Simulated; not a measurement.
Some atoms of an NVE trajectory of PbTiO3 (tetragonal perovskite), cell Ti18Pb18O54, begun in the crystal structure, above the temperature where the real material changes phase or loses its order [in the run: it stayed crystalline; mean temperature 966 K (target 980 K); density 6.79 g/cm³, volume +17 % from the start crystal's; cell edges -1, -1, +20 % from the start crystal's; besides heat or pressure, so large a change may be the level's miss, or another phase or state]; time step 1.5 fs, velocity Verlet. All values below come from PBE (plane waves, PAW). On the run's last frame a denser k-mesh moved the forces by 0.017 eV/Å rms, the static pressure by -0.05 GPa and the free energy by -2 meV/atom, which is about how far such values are converged.

```json
[
 {"atom": "O12", "mass (u)": "15.999", "x y z (Å)": "-0.15789 5.66182 3.06219", "v (Å/fs)": "0.005288 0.011034 -0.006092", "F (eV/Å)": "1.5878 0.6857 0.3420"},
 {"atom": "O27", "mass (u)": "15.999", "x y z (Å)": "-0.17658 9.72649 8.23687", "v (Å/fs)": "-0.002182 -0.011654 0.005475", "F (eV/Å)": "-0.3877 -1.1077 -0.9258"},
 {"atom": "O51", "mass (u)": "15.999", "x y z (Å)": "5.64222 9.48565 0.67527", "v (Å/fs)": "0.004950 -0.006984 0.006360", "F (eV/Å)": "0.4995 0.7531 1.2814"},
 {"atom": "Ti64", "mass (u)": "47.867", "x y z (Å)": "9.53020 2.04395 2.64009", "v (Å/fs)": "0.003049 -0.000494 -0.001217", "F (eV/Å)": "-1.2687 0.5164 -1.8300"},
 {"atom": "O77", "mass (u)": "15.999", "x y z (Å)": "7.53399 5.94937 8.08939", "v (Å/fs)": "0.003916 0.016086 -0.005898", "F (eV/Å)": "0.4527 -1.4929 0.0851"},
 {"atom": "O78", "mass (u)": "15.999", "x y z (Å)": "9.62075 4.00514 8.17890", "v (Å/fs)": "0.011455 0.005989 -0.013726", "F (eV/Å)": "-0.2762 -2.2195 0.0673"}
]
```

Question: Give their positions one step later.

Answer: x' = x + vΔt + FΔt²/(2m), with 1 eV/(Å·u) = 0.0096485 Å/fs².
| atom | x' y' z' (Å) |
|---|---|
| O12 | -0.14888 5.67883 3.05329 |
| O27 | -0.18012 9.70826 8.24446 |
| O51 | 5.64999 9.47568 0.68568 |
| Ti64 | 9.53449 2.04333 2.63785 |
| O77 | 7.54017 5.97249 8.08060 |
| O78 | 9.63775 4.01262 8.15835 |
